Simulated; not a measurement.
BN (I-4m2), PBE, rigid bands: Condition of this run: uniaxial stress along [001] of 9 GPa (compression positive) (the target of the relaxation). band gap 4.22 eV, N_c = 7.48e18 cm⁻³ and N_v = 1.49e19 cm⁻³ at 300 K, conductivity masses along x (a = (0.00, 1.81, 1.78) Å; b = (1.81, 0.00, 1.78) Å; c = (1.81, 1.81, 0.00) Å) of 0.306 mₑ (electrons) and 0.680 mₑ (holes). Take k_BT = 0.02585 eV.

Task: What thermal injection velocity √(2k_BT/πm) limits a ballistic channel along the direction named?

Result: 9.73e6 cm/s for electrons and 6.52e6 cm/s for holes, a ratio of √(m_h/m_e) = 1.49, for dilute carriers.

Task: A film of it is 2 nm thick, with its normal along the direction named. Estimate the confinement energies in an infinite well.

Result: ħ²π²/(2m t²) = 0.376 eV·nm²/(m/mₑ × t²) gives 307 meV for electrons and 138 meV for holes, so the gap would widen to about 4.67 eV. Finite barriers and nonparabolic bands lower this, and with several valleys or bands the heaviest mass along the normal sets the lowest level, not this average.

Task: Find the intrinsic carrier density and the intrinsic Fermi level.

Result: n_i = √(N_c N_v) exp(−E_g/2k_BT) = 1.06e19 × exp(−81.62) = 3.8e-17 cm⁻³. The level lies (k_BT/2) ln(N_v/N_c) = 9 meV from mid-gap (positive towards the conduction band). Each 0.1 eV added to the gap lowers n_i by a factor of 6.9.

Rigid, parabolic bands with the computed gap; masses take one relaxation time for all states. Spin-orbit coupling is left out. Geometry: cell and atoms relaxed with PBEsol.
